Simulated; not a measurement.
Start from Rh in the fcc (Cu type) structure (space group Fm-3m, No. 225; relaxed with 0.1 eV smearing).

```
CELL_PARAMETERS angstrom
      0.00000     1.91600     1.91600
      1.91600     0.00000     1.91600
      1.91600     1.91600     0.00000
ATOMIC_POSITIONS crystal
  Rh 0.00000 0.00000 0.00000
```

Cartesian axes are those of the cell as printed.

Computed with PBE, PAW, 420 eV (no spin-orbit coupling).

Base values:

The shortest interatomic distance is 5.120 bohr.

The change: tensor shear ε_xy = +0.29 % (engineering shear γ = 0.0058), atoms relaxed at fixed cell.

**Question.** How does this affect the stress and shortest interatomic distance?

**Answer.** The stress (xx, yy, zz, yz, xz, xy; compression positive) comes out as (0.0, 0.0, 0.0, 0.0, 0.0, -1.1) GPa; the shortest interatomic distance falls by 0.0148 bohr to 5.106 bohr.

The cells carry an imposed strain or load. Stability against distortions was not tested. The final runs are not spin-polarised.
